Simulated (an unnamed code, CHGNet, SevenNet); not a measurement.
## Enthalpy of formation of rock-salt TaC: levels of theory against measurement

Reference value: -0.747 eV/atom (measured, 298 K, copied from a table, unchecked, not corrected to a static lattice; as tabulated in Wang et al. (2021), doi:10.1038/s41598-021-94550-5).

```tsv
level (code)	value (eV/atom)
CHGNet 0.3.0 (CHGNet)	-0.575
SevenNet-l3i5 (SevenNet)	(withheld)
LDA (unnamed code)	(withheld)
PBE (unnamed code)	-0.596
PBEsol (unnamed code)	-0.677
HSE06 (unnamed code)	-0.720
PBE0 (unnamed code)	-0.724
```

Problem. Some entries are withheld; supply them.

Solution. 
- SevenNet-l3i5 (SevenNet), value (eV/atom): -0.563
- LDA (unnamed code), value (eV/atom): -0.689

Differences against the reference: CHGNet 0.3.0 +0.172 eV/atom, SevenNet-l3i5 +0.184 eV/atom, LDA +0.058 eV/atom, PBE +0.151 eV/atom, PBEsol +0.070 eV/atom, HSE06 +0.027 eV/atom, PBE0 +0.023 eV/atom.

Nearest, and too close to rank with a margin of 0.030 eV/atom (twice that across the reference) picked here for doubts on the reference and the settings, and for temperature and zero-point motion: PBE0 (+0.023 eV/atom), HSE06 (+0.027 eV/atom). Farthest off, and too close to rank by the same margin: SevenNet-l3i5 (+0.184 eV/atom), CHGNet 0.3.0 (+0.172 eV/atom). Within 0.1 eV/atom: LDA, PBEsol, HSE06, PBE0. Of the first-principles levels, DFT without exact exchange (LDA, PBEsol) would do here.

The reference has no zero-point or thermal correction, while the calculations are for a static lattice, so the differences are not the levels' errors alone.  Density-functional levels without +SOC have no spin–orbit coupling, which shifts binding energies of heavy elements. CHGNet 0.3.0 was trained on energies with corrections fitted to measured formation enthalpies, but that scheme has no correction for carbides such as TaC. Each level is taken at its own relaxed cell. Cutoffs and k meshes differ between the levels. The unnamed code's density-functional and Hartree–Fock values are scalar-relativistic unless marked +SOC, with PAW data made under PBE.

Machine-learned potentials (CHGNet 0.3.0, SevenNet-l3i5) are trained on DFT data, which may include these solids.

Differences are worked out from the printed values.
